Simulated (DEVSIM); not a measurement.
Structure: Cr/Ta2O5/p-In0.53Ga0.47As capacitor, at 500 K.

```tsv
layer (left to right)	material	thickness (nm)	Na (cm⁻³)
1	Ta2O5	7.80	-
2	In0.53Ga0.47As	1200	2.3e17
```

Metal gate on the left, work function 4.5 eV. Fixed charge at the semiconductor interface -1.3e11 cm⁻² (in units of +e); interface traps 1.1e12 cm⁻² eV⁻¹, uniform in energy, neutral level at 0.7 of the gap above the valence band.

Constants are typed, rounded textbook-type inputs, not results; the design itself was drawn at random and stands for no fabricated device. Values at 300 K; Nc and Nv go as T^1.5, mobilities as T to minus their exponent, the gap by Varshni's rule with the affinity fixed.

```
parameter         Ta2O5  In0.53Ga0.47As
----------------  -----  --------------
gap (eV)            4.4            0.74
affinity (eV)       3.3            4.51
permittivity         24            13.9
Nc (cm⁻³)             -          2.1e17
Nv (cm⁻³)             -          7.7e18
Varshni α (eV/K)      -         0.00035
Varshni β (K)         -             190
```

DEVSIM, 1D Poisson equation in equilibrium, Boltzmann statistics, complete ionisation; no quantum confinement or tunnelling. Metal contacts follow the ideal Schottky-Mott rule: no Fermi-level pinning, no interface dipoles.

Tabulate band edges, carrier densities and field at -0.25 V on the gate.

Energies count from the Fermi level of the right contact; mesh points crowd at the junctions.

```csv
x (μm),Ec (eV),Ev (eV),n (cm⁻³),p (cm⁻³),field (V/cm)
0.000,1.450,-2.950,< 1e2,< 1e2,60000
0.001074,1.456,-2.943,< 1e2,< 1e2,60000
0.002733,1.466,-2.934,< 1e2,< 1e2,60000
0.005174,1.481,-2.919,< 1e2,< 1e2,60000
0.007201,1.493,-2.907,< 1e2,< 1e2,60000
0.008111,0.290,-0.387,5.4e14,2.1e15,98000
0.009635,0.305,-0.373,3.8e14,2.9e15,94000
0.01411,0.344,-0.334,1.6e14,7.1e15,80000
0.02185,0.397,-0.280,4.5e13,2.5e16,59000
0.03656,0.458,-0.220,1.1e13,1.0e17,26000
0.06753,0.490,-0.187,5.2e12,2.1e17,2500
0.1585,0.493,-0.184,4.8e12,2.3e17,≈ 0
0.3156,0.493,-0.184,4.8e12,2.3e17,≈ 0
0.6078,0.493,-0.184,4.8e12,2.3e17,≈ 0
0.9759,0.493,-0.184,4.8e12,2.3e17,≈ 0
1.091,0.493,-0.184,4.8e12,2.3e17,≈ 0
1.151,0.493,-0.184,4.8e12,2.3e17,≈ 0
1.179,0.493,-0.184,4.8e12,2.3e17,≈ 0
1.198,0.493,-0.184,4.8e12,2.3e17,≈ 0
1.203,0.493,-0.184,4.8e12,2.3e17,≈ 0
1.206,0.493,-0.184,4.8e12,2.3e17,≈ 0
1.208,0.493,-0.184,4.8e12,2.3e17,≈ 0
```
